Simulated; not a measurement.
Defect migration in CaS (Fm-3m): Ca vacancy, charge state -2. All values below come from PBE, PAW (plane waves to 420 eV).

Cell of 64 host sites held at the relaxed PBE lattice; the Γ point alone; Fermi-Dirac width 0.01 eV, spin-restricted; finite-size errors left in. Static, classical nuclei. The charge state is imposed; whether it is stable for some Fermi level was not computed. Forms of the defect that were not tried may lie lower.

Barriers: single points on a 2×2×2 k-point mesh shifted by half a step at the bands' geometries (they differ from the bands' own by up to 0.12 eV, and are uncertain by about as much).

Relaxed starting cell (atoms counted from 1):

```
CELL_PARAMETERS angstrom
     11.42359     0.00000     0.00000
      0.00000    11.42359     0.00000
      0.00000     0.00000    11.42359
ATOMIC_POSITIONS crystal
  Ca 0.00004 0.99998 0.50065
  Ca 0.00002 0.49999 0.00053
  Ca 0.00004 0.49996 0.50054
  Ca 0.50015 0.99983 0.00056
  Ca 0.50000 0.99991 0.50055
  Ca 0.50000 0.49983 0.00057
  Ca 0.50005 0.49992 0.50058
  S  0.26093 0.99980 0.00060
  S  0.25255 0.99990 0.50057
  S  0.25252 0.49989 0.00059
  S  0.25106 0.49990 0.50057
  S  0.73943 0.99990 0.00060
  S  0.74751 0.99993 0.50061
  S  0.74750 0.49988 0.00058
  S  0.74904 0.49993 0.50057
  Ca 0.00002 0.24450 0.24504
  Ca 0.00009 0.24457 0.75597
  Ca 0.99995 0.75544 0.24515
  Ca 0.00000 0.75549 0.75606
  Ca 0.50002 0.24834 0.24903
  Ca 0.50005 0.24841 0.75207
  Ca 0.49997 0.75137 0.24908
  Ca 0.50000 0.75144 0.75210
  S  0.25056 0.25041 0.25108
  S  0.25063 0.25045 0.75003
  S  0.25048 0.74934 0.25112
  S  0.25054 0.74940 0.75006
  S  0.74950 0.25041 0.25106
  S  0.74952 0.25049 0.75000
  S  0.74945 0.74935 0.25116
  S  0.74948 0.74942 0.75006
  Ca 0.24457 0.99989 0.24513
  Ca 0.24464 0.99991 0.75604
  Ca 0.24846 0.49989 0.24906
  Ca 0.24849 0.49993 0.75209
  Ca 0.75546 0.99988 0.24517
  Ca 0.75550 0.99996 0.75603
  Ca 0.75151 0.49987 0.24904
  Ca 0.75154 0.49994 0.75210
  S  0.00005 0.00001 0.26146
  S  0.00011 0.00006 0.73991
  S  0.99999 0.49993 0.25304
  S  0.00003 0.50003 0.74801
  S  0.50004 0.99988 0.25306
  S  0.50009 0.99992 0.74805
  S  0.49999 0.49986 0.25158
  S  0.50001 0.49995 0.74956
  Ca 0.24463 0.24438 0.00057
  Ca 0.24855 0.24840 0.50055
  Ca 0.24455 0.75531 0.00059
  Ca 0.24849 0.75142 0.50059
  Ca 0.75552 0.24444 0.00051
  Ca 0.75159 0.24841 0.50054
  Ca 0.75540 0.75533 0.00060
  Ca 0.75153 0.75145 0.50062
  S  0.00008 0.26068 0.00042
  S  0.00008 0.25248 0.50056
  S  0.99998 0.73931 0.00063
  S  0.00003 0.74747 0.50057
  S  0.50007 0.25234 0.00055
  S  0.50006 0.25091 0.50052
  S  0.50002 0.74732 0.00062
  S  0.50000 0.74892 0.50056
```
Cell charge -2.

End state 1 differs by these moves (Å; atoms that move under 0.08 Å are left out):

```tsv
atom	element	Δx	Δy	Δz
1	Ca	0.00	0.07	-0.06
2	Ca	0.00	-0.06	0.07
3	Ca	0.00	-0.06	-0.06
8	S	-0.12	0.00	0.00
12	S	0.11	0.00	0.00
16	Ca	0.00	-2.73	-2.72
17	Ca	0.00	0.07	-0.05
18	Ca	0.00	-0.06	0.07
19	Ca	0.00	-0.06	-0.06
24	S	0.12	0.00	0.00
28	S	-0.12	0.00	0.00
32	Ca	0.00	0.07	0.07
36	Ca	0.00	0.07	0.07
40	S	0.00	-0.12	-0.12
41	S	0.00	-0.02	0.13
42	S	0.00	0.13	-0.02
48	Ca	0.00	0.07	0.07
52	Ca	0.00	0.07	0.07
56	S	0.00	-0.12	-0.11
57	S	0.00	-0.02	0.13
58	S	0.00	0.13	-0.02
```

Predict the forward and backward barriers to end state 1 from PBE, PAW.

forward 1.83 eV, backward 1.83 eV; at the saddle point atom 16 has neighbours 2 S at 2.53, 2 S at 2.95 Å. The check of the saddle point's order was inconclusive, and it lies on a symmetry element of the cell, where a band can be held.
